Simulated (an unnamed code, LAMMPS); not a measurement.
## Si well of 16 atomic layers along [001] in random Si0.8Ge0.2, Ge share that oscillates in the well

Cell 16.58 × 16.58 × 55.01 Å, Si615Ge105, 720 atoms. Prepared with Tersoff's 1989 multicomponent potential (SiCGe.tersoff) in LAMMPS: minimisation. 

The atoms were then moved for a few relaxation steps with PBE, with the cell held fixed, support functions at accuracy medium on the grid of 370 eV (unnamed code). Basis: localised support functions (accuracy medium) on a full density matrix. k-points: zone centre alone; occupations: Fermi-Dirac, 0.010 eV; spin polarisation not allowed. Spin-orbit coupling is left out.

Problem. What do these few DFT steps change in the classical structure?

Solution. The energy falls by 0.2 meV an atom over 2 steps; atoms move by 0.009 Å root mean square, 0.02 Å at most. Forces of about 0.02 eV/Å are still left on some atoms, so the full PBE minimum may lie slightly further on.
```tsv
quantity	classical minimum	after DFT steps
4-fold atoms (%)	100.0	100.0
spread of bond angles (°)	0.8	0.9
```
